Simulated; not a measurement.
Start of a relaxation of GaN-ML on BP-ML (BP-ML is planar boron phosphide; with B/P of the lower layer towards Ga/N of the upper; BP-ML and GaN-ML a predicted or substrate-bound sheet, here free; layers strained to one cell):

```yaml
crystal:
  lattice:
    - [3.20577, 0.00000, 0.00000]
    - [-1.60289, 2.77628, 0.00000]
    - [0.00000, 0.00000, 21.35000]
  atoms:
    - { symbol: B, position: [0.33333, 0.66667, 0.42155] }
    - { symbol: P, position: [0.66667, 0.33333, 0.42155] }
    - { symbol: Ga, position: [0.66667, 0.33333, 0.57845] }
    - { symbol: N, position: [0.33333, 0.66667, 0.57845] }
```

Method: PBE (plane waves to 420 eV, PAW). Spin–orbit coupling is left out. Its k-point mesh 12×12×1, Fermi–Dirac width 0.01 eV. A dipole correction is on.

Without a dispersion term the force test is met over a range of spacings. Held fixed: the whole cell; free forces relaxed under 0.012 eV/Å.

Q: What does it relax into, and how much energy is released?

A: The energy falls by 0.072 eV, and the end has space group P3m1, which the start had and the run cannot lower; the largest move of an atom within the cell is 0.579 Å (N4).

```yaml
crystal:
  lattice:
    - [3.20577, 0.00000, 0.00000]
    - [-1.60289, 2.77628, 0.00000]
    - [0.00000, 0.00000, 21.35000]
  atoms:
    - { symbol: B, position: [0.33333, 0.66667, 0.39446] }
    - { symbol: P, position: [0.66667, 0.33333, 0.39448] }
    - { symbol: Ga, position: [0.66667, 0.33333, 0.60549] }
    - { symbol: N, position: [0.33333, 0.66667, 0.60558] }
```
